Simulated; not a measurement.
## Unnamed-code run on a (001) slab of Si2Ni (cut from a parent of space group no. 225; 12 atoms in the cell): self-consistent single point

Level of theory: LDA (PW92), PAW files made with PBE (plane waves; the unnamed code).

The input file:

Unnamed-code input:
```yaml
crystal:
  lattice:
    - [3.80869600, 0.00000000, 0.00000000]
    - [-3.80869600, 3.80869600, 0.00000000]
    - [0.00000000, 0.00000000, 19.42600000]
  atoms:
    - { symbol: Ni, position_ang: [0.02252082, 0.02230753, 9.06362767] }
    - { symbol: Ni, position_ang: [1.90763871, 1.95433714, 6.33365304] }
    - { symbol: Ni, position_ang: [-0.00560640, -0.00578160, 14.31575759] }
    - { symbol: Ni, position_ang: [1.97371578, 1.92608042, 11.74035564] }
    - { symbol: Si, position_ang: [1.86352259, -0.01443115, 7.70097148] }
    - { symbol: Si, position_ang: [-0.00541216, 1.91797551, 7.69182183] }
    - { symbol: Si, position_ang: [-0.05901194, 1.87268250, 4.99430804] }
    - { symbol: Si, position_ang: [1.94492966, 0.03117799, 5.04421344] }
    - { symbol: Si, position_ang: [1.89359224, -0.05790361, 13.06210068] }
    - { symbol: Si, position_ang: [0.00884379, 1.86695041, 13.09846615] }
    - { symbol: Si, position_ang: [-0.00376680, 1.94498679, 10.40336119] }
    - { symbol: Si, position_ang: [1.88512932, -0.03229774, 10.41406491] }
basis:
  ecutwfc: 420.0
kpoints:
  mp_grid: { grid: [10, 7, 1] }
hamiltonian:
  xc: lda
  pseudopotentials: { paw: { folder: ./paw }, kind: paw }
scf:
  occupations: { method: fermi_dirac, width: 0.1 }
output:
  forces: true
  eigenvalues: true
  stress: true
```

Output (repeated stretches shortened):

```
WARN dft: RAYON_NUM_THREADS=1 ignored (pool sized by the plan → 1); use --threads N
Pseudopotentials: kind: paw
Pseudopotential: Ni, paw, valence charge 18
Pseudopotential: Si, paw, valence charge 4
Crystal: 12 atoms, lattice volume = 281.797 Å³
Basis set: ecut = 420 eV, 5529 PW (Γ)
Bands: 64, of which v1, the nominal top of the filled ones, is band 52 counted from 1 (51 counted from 0)
Symmetry: 1 space group operations
Space group: P1 (ITA 1), of the structure as read, at distance tolerance 6.6e-5 Å
k-points: 36 of 70 (time reversal used)
PAW frozen core: Ni, regenerated for the run's functional, and the local potential with it
PAW frozen core: Si, regenerated for the run's functional, and the local potential with it
Initial density: superposition of atomic densities (neutral atoms: chi_scale 0, normalization atom)
Initial wavefunctions: pseudopotential atomic-orbital guess
Eigensolver: davidson
Functional: x = slater, c = lda
SCF iter   1: F=—  HF=-27970.174735 eV  |F-HF|=—  |Δ(HF+E_count)|=         —  Δρ=8.71e-2  dr2=4.00e1  ethr=3.10e-3  ⟨swp⟩=10.4  Hψ=12324  notcnv=0  defer=23
all-band conjugate gradients solve this SCF's bands
preconditioner: auto → LDOS
SCF iter   2: F=—  HF=-27970.733607 eV  |F-HF|=—  |Δ(HF+E_count)|=   5.59e-1  Δρ=2.03e-1  dr2=9.57e1  ethr=3.10e-3  ⟨swp⟩=6.1  Hψ=6475  notcnv=0  defer=48  recentre
SCF iter   3: F=—  HF=-27966.188483 eV  |F-HF|=—  |Δ(HF+E_count)|=    4.55e0  Δρ=6.21e-2  dr2=1.39e1  ethr=3.10e-3  ⟨swp⟩=5.8  Hψ=7163  notcnv=0  defer=13
SCF iter   4: F=—  HF=-27964.575135 eV  |F-HF|=—  |Δ(HF+E_count)|=    1.61e0  Δρ=1.12e-2  dr2=3.81e-1  ethr=3.10e-3  ⟨swp⟩=4.3  Hψ=4747  notcnv=0  defer=47
SCF iter   5: F=—  HF=-27964.551918 eV  |F-HF|=—  |Δ(HF+E_count)|=   2.32e-2  Δρ=5.00e-3  dr2=9.97e-2  ethr=3.66e-4  ⟨swp⟩=2.3  Hψ=3796  notcnv=0  defer=44
SCF iter   6: F=—  HF=-27964.550377 eV  |F-HF|=—  |Δ(HF+E_count)|=   1.54e-3  Δρ=3.85e-3  dr2=5.57e-2  ethr=9.59e-5  ⟨swp⟩=1.9  Hψ=3013  notcnv=0  defer=44
SCF iter   7: F=—  HF=-27964.548088 eV  |F-HF|=—  |Δ(HF+E_count)|=   2.29e-3  Δρ=6.92e-4  dr2=1.49e-3  ethr=5.36e-5  ⟨swp⟩=1.5  Hψ=2407  notcnv=0  defer=45
SCF iter   8: F=—  HF=-27964.548405 eV  |F-HF|=—  |Δ(HF+E_count)|=   3.16e-4  Δρ=7.37e-4  dr2=1.56e-3  ethr=1.44e-6  ⟨swp⟩=2.6  Hψ=3835  notcnv=0  defer=41
SCF iter   9: F=—  HF=-27964.548415 eV  |F-HF|=—  |Δ(HF+E_count)|=   1.04e-5  Δρ=1.14e-4  dr2=6.24e-5  ethr=1.44e-6  ⟨swp⟩=2.2  Hψ=2617  notcnv=0  defer=40
SCF iter  10: F=—  HF=-27964.548603 eV  |F-HF|=—  |Δ(HF+E_count)|=   1.88e-4  Δρ=9.42e-5  dr2=1.75e-5  ethr=6.00e-8  ⟨swp⟩=2.1  Hψ=3377  notcnv=0  defer=38
SCF iter  11: F=—  HF=-27964.548604 eV  |F-HF|=—  |Δ(HF+E_count)|=   9.93e-7  Δρ=5.94e-5  dr2=7.64e-6  ethr=1.68e-8  ⟨swp⟩=2.1  Hψ=3723  notcnv=0  defer=38
SCF iter  12: F=—  HF=-27964.548603 eV  |F-HF|=—  |Δ(HF+E_count)|=   6.02e-7  Δρ=1.02e-5  dr2=2.24e-7  ethr=7.35e-9  ⟨swp⟩=2.0  Hψ=2631  notcnv=0  defer=38
SCF iter  13: F=-27964.548603 eV  HF=-27964.548603 eV  |F-HF|=3.93e-8  |Δ(HF+E_count)|=   1.15e-8  Δρ=4.41e-6  dr2=4.20e-8  ethr=9.62e-11  ⟨swp⟩=16.9  Hψ=12309  notcnv=0
SCF 1 converged in 13 iterations: F = -27964.548603 eV  dr2 = 4.20e-8
SCF converged after 13 iterations
Free energy (F): -27964.548603 eV
Harris-Foulkes:  -27964.548603 eV  (|F-HF|=3.93e-8)
Internal energy: -27964.413931 eV  (E = F + TS)
E sigma→0 (E₀):  -27964.481267 eV
Entropy (-TS):   -0.134673 eV (-11.223 meV/atom)
Fermi energy:    5.016416 eV
--- Per-component energies (eV) ---
  E_band       = -2166.040716
  E_kinetic    = 1713.074363
  E_local      = -61696.540670  (includes V_loc(G=0)·N_el)
  E_nonlocal   = -272.640622
  E_hartree    = 30739.111281
  E_xc         = -907.469587
  E_vxc        = -980.761739  (∫ρ·V_xc dr)
  E_paw        = -10236.552482  (= ΣΔE_a)
  E_vpaw       = -2407.421176  (= ΣTr[D̂ρ^β])
  E_aug_tail   = 0.003530  (compensation charges beyond the density's cutoff)
  E_ewald      = 12694.189125
  E_core_change = 2.411131  (= ΣΔE_core)
  E_smearing   = -0.134673  (= −TS)
  E_closure    = 0.000000  (closes the sum)
  Σ components = -27964.548603   (vs F -27964.548603, Δ=0.00e0)
--- Forces (eV/Å), atoms counted from 1 ---
  atom   1  Ni    -0.51683523     0.06162558    -0.28062955
  atom   2  Ni    -0.32148445    -0.33878804     1.29721574
  atom   3  Ni     0.00789056    -0.19725121    -1.31002940
  atom   4  Ni    -0.66812896    -0.69496710    -0.81107210
  atom   5  Si     0.36792458     0.36730146     0.13616771
  atom   6  Si    -0.04843559    -0.04716685     0.16066010
  atom   7  Si     0.49804112     0.07473127    -0.30008373
  atom   8  Si    -0.14995675    -0.02590645    -0.43120046
  atom   9  Si     0.09875651     0.50450508     1.09414797
  atom  10  Si     0.18780152     0.15738640     0.78208119
  atom  11  Si     0.30443834    -0.33740556    -0.13358492
  atom  12  Si     0.23999045     0.47594531    -0.20382402
  max |Σ_I F_I| component: 1.51e-4 eV/Å
--- Stress (GPa, compression-positive) ---
       -3.892637      -0.003502      -0.479622
       -0.003502      -3.430163       0.134093
       -0.479622       0.134093      -1.691751
  P = ⅓ Tr σ = -3.0049 GPa (-30.049 kbar)
  The stress holds the Pulay correction. Without it, at fixed plane waves, as pw.x and ABINIT print it: P = -3.0263 GPa
--- Band table (eV; the first three rows and the last of 36) ---
  k-point 0: bands = ["-98.7244", "-98.6292", "-98.4933", "-97.2980", "-59.5850", "-59.5419", "-59.5333", "-59.4967", "-59.4807", "-59.4033", "-59.3879", "-59.3746", "-59.2384", "-58.1755", "-58.1608", "-58.1165", "-8.4135", "-7.5539", "-6.2038", [...]
  k-point 1: bands = ["-98.7244", "-98.6292", "-98.4933", "-97.2980", "-59.5850", "-59.5419", "-59.5335", "-59.4968", "-59.4807", "-59.4033", "-59.3880", "-59.3746", "-59.2384", "-58.1756", "-58.1608", "-58.1165", "-8.2121", "-7.3563", "-6.0149", [...]
  k-point 2: bands = ["-98.7244", "-98.6292", "-98.4933", "-97.2980", "-59.5849", "-59.5419", "-59.5337", "-59.4971", "-59.4807", "-59.4033", "-59.3883", "-59.3746", "-59.2384", "-58.1758", "-58.1608", "-58.1165", "-7.6154", "-6.7731", "-5.4652", [...]
  k-point 35: bands = ["-98.7244", "-98.6292", "-98.4933", "-97.2980", "-59.5849", "-59.5425", "-59.5334", "-59.4967", "-59.4813", "-59.4032", "-59.3880", "-59.3752", "-59.2384", "-58.1756", "-58.1614", "-58.1165", "-6.0379", "-5.9611", "-5.4567", [...]
```

The run converged in 13 iterations.

The starting cell comes from a database of computed structures (which also holds hypothetical and non-ambient phases and stackings), without a prior relaxation at this level. The slab is cut from that crystal, and its faces are unrelaxed. Its atoms were displaced at random. Spin polarisation is off. The two faces of this cut differ, and no dipole correction was used. Forces in this geometry exceed 1 eV/Å.

Cost on one core of a shared machine: roughly 40 s.
